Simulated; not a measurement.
The parent structure is TiAl (space group P4/mmm, No. 123; a = 2.766 Å, c = 4.002 Å; relaxed with 0.1 eV smearing). Axes: x, y, z lie along a, b, c of the conventional cell.

Method: LDA, PAW, 420 eV (no spin-orbit coupling).

Strains are applied to the cell, with the other cell strains held at zero, and any free atomic positions relax.

One change was made to it. Results:

The energy grows by 2.4 meV/atom; the pressure (mean of the normal stresses, compression positive) goes from zero to 2.0 GPa.

Problem. Name the change that was made.
A) uniaxial strain ε_xx = +2.50 %
B) uniaxial strain ε_xx = −1.50 %
C) uniaxial strain ε_xx = +2.00 %
D) uniaxial strain ε_xx = −0.50 %

Solution. B, uniaxial strain ε_xx = −1.50 %. For comparison, the energy relative to the base in the other runs: uniaxial strain ε_xx = −0.50 % gives +0.3 meV/atom; uniaxial strain ε_xx = +2.00 % gives +3.9 meV/atom; uniaxial strain ε_xx = +2.50 % gives +6.0 meV/atom.

No phonon test of stability was made. The final runs are not spin-polarised.
